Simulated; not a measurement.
## SiC: element substitutions

Consider SiC in the wurtzite structure (space group P6_3mc, No. 186; a = 3.0760 Å, c = 5.0478 Å).

Each row replaces one element on all its sites; cell and atoms are relaxed.

Levels (PAW, earlier PAW set): PBEsol (420 eV, without spin-orbit coupling); r2SCAN (500 eV, no spin-orbit coupling).

Pressures by level, all at the geometries relaxed with PBEsol:

```tsv
case	PBEsol	r2SCAN
base	0.0 GPa	0.0 GPa
Si → Mn	0.0 GPa	(withheld)
Si → Pb	0.0 GPa	(withheld)
```

**Question.** Complete the table.

**Answer.** 
- Si → Mn, r2SCAN: 12.0 GPa
- Si → Pb, r2SCAN: 1.6 GPa

MnC was run ferromagnetic, with Mn moments of about 1.0 μB in PBEsol and 1.6 μB in r2SCAN; other magnetic orders were not ruled out. Single points use the geometry relaxed with PBEsol. Their cutoffs differ, which shifts pressures a little. Stability against distortions was not tested. As relaxed here, MnC and PbC are hypothetical phases, not in the database extracts checked. Spin-polarised in the final run: PBEsol MnC and r2SCAN MnC; the other runs are not. MnC (to P6_3/mmc) changed shape or symmetry markedly on relaxing and may have left the parent's structure type.
